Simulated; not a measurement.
Electronic density of states of amorphous Si24O18C12N12H6, density 2.25 g/cm³, on a 2×2×2 Γ-centred mesh with a Gaussian width of 0.1 eV; energies count from the Fermi level, whose place inside the gap is arbitrary. Cell and mesh are small, so fine structure isn't converged. Level of theory: PBE, scalar-relativistic without spin-orbit coupling (plane waves to 420 eV, PAW). Sampling: a 2×2×2 Γ-centred mesh; Fermi-Dirac width 0.02 eV; no spin polarisation. At PBE the levels at both edges of the gap are localised (band-tail or defect states), and the nearest spread-out levels lie 1.8 eV apart at the zone centre. The much smaller gap between the localised levels is a value of this cell and mesh.

A CHGNet melt-quench gave the starting glass, which DFT then relaxed. O and N atoms were pushed apart under 1.9 Å during the dynamics, to hinder bonds among them. The hot cell started wider than the set density and was brought back towards it in steps. It is the lowest in DFT energy of 2 quenches. It is a model cell: composition and starting density were chosen by hand, and all elements were melted together. No dispersion term was used. Its density started from a set value of 2.25 and ended at 2.25 g/cm³. The quench (nominally 710 K/ps over its main leg) was far faster than any real one, so the model tends to hold more defects than a real film. One small periodic cell is one sample of the glass; other quenches scatter about these values. The volume was held where the preparation left it and the shape relaxed, at a PBE pressure of -3.5 GPa (tension). Stress components on the final sampling reach 3.5 GPa. On a 2×2×2 Γ-centred mesh force components of up to 0.14 eV/Å stay, since the relaxation ran on the zone centre alone.

```csv
E - EF (eV),states/(eV atom)
-12.00,0.10
-11.90,0.01
-11.80,0.00
-11.70,0.00
-11.60,0.00
-11.50,0.02
-11.40,0.07
-11.30,0.12
-11.20,0.11
-11.10,0.08
-11.00,0.08
-10.90,0.19
-10.80,0.23
-10.70,0.16
-10.60,0.07
-10.50,0.07
-10.40,0.15
-10.30,0.26
-10.20,0.26
-10.10,0.23
-10.00,0.21
-9.90,0.19
-9.80,0.16
-9.70,0.18
-9.60,0.20
-9.50,0.19
-9.40,0.24
-9.30,0.27
-9.20,0.22
-9.10,0.22
-9.00,0.26
-8.90,0.27
-8.80,0.39
-8.70,0.46
-8.60,0.36
-8.50,0.33
-8.40,0.33
-8.30,0.31
-8.20,0.30
-8.10,0.26
-8.00,0.24
-7.90,0.22
-7.80,0.27
-7.70,0.40
-7.60,0.38
-7.50,0.34
-7.40,0.37
-7.30,0.36
-7.20,0.37
-7.10,0.38
-7.00,0.40
-6.90,0.43
-6.80,0.35
-6.70,0.31
-6.60,0.24
-6.50,0.28
-6.40,0.43
-6.30,0.41
-6.20,0.34
-6.10,0.37
-6.00,0.39
-5.90,0.43
-5.80,0.44
-5.70,0.42
-5.60,0.43
-5.50,0.45
-5.40,0.45
-5.30,0.46
-5.20,0.44
-5.10,0.48
-5.00,0.46
-4.90,0.45
-4.80,0.53
-4.70,0.54
-4.60,0.48
-4.50,0.43
-4.40,0.43
-4.30,0.47
-4.20,0.43
-4.10,0.43
-4.00,0.47
-3.90,0.44
-3.80,0.37
-3.70,0.44
-3.60,0.46
-3.50,0.39
-3.40,0.37
-3.30,0.36
-3.20,0.32
-3.10,0.31
-3.00,0.34
-2.90,0.34
-2.80,0.34
-2.70,0.30
-2.60,0.32
-2.50,0.34
-2.40,0.30
-2.30,0.23
-2.20,0.23
-2.10,0.26
-2.00,0.32
-1.90,0.29
-1.80,0.19
-1.70,0.16
-1.60,0.11
-1.50,0.13
-1.40,0.27
-1.30,0.30
-1.20,0.14
-1.10,0.14
-1.00,0.23
-0.90,0.15
-0.80,0.03
-0.70,0.00
-0.60,0.03
-0.50,0.13
-0.40,0.10
-0.30,0.04
-0.20,0.11
-0.10,0.12
0.00,0.06
0.10,0.14
0.20,0.18
0.30,0.15
0.40,0.04
0.50,0.00
0.60,0.00
0.70,0.00
0.80,0.06
0.90,0.14
1.00,0.07
1.10,0.05
1.20,0.11
1.30,0.08
1.40,0.05
1.50,0.09
1.60,0.13
1.70,0.14
1.80,0.10
1.90,0.09
2.00,0.12
2.10,0.12
2.20,0.06
2.30,0.08
2.40,0.17
2.50,0.26
2.60,0.25
2.70,0.18
2.80,0.14
2.90,0.17
3.00,0.22
3.10,0.21
3.20,0.17
3.30,0.21
3.40,0.23
3.50,0.24
3.60,0.30
3.70,0.33
3.80,0.30
3.90,0.27
4.00,0.32
4.10,0.37
4.20,0.36
4.30,0.36
```

The gap between localised states on this mesh is 0.21 eV; the broadening fills part of it in the curve.
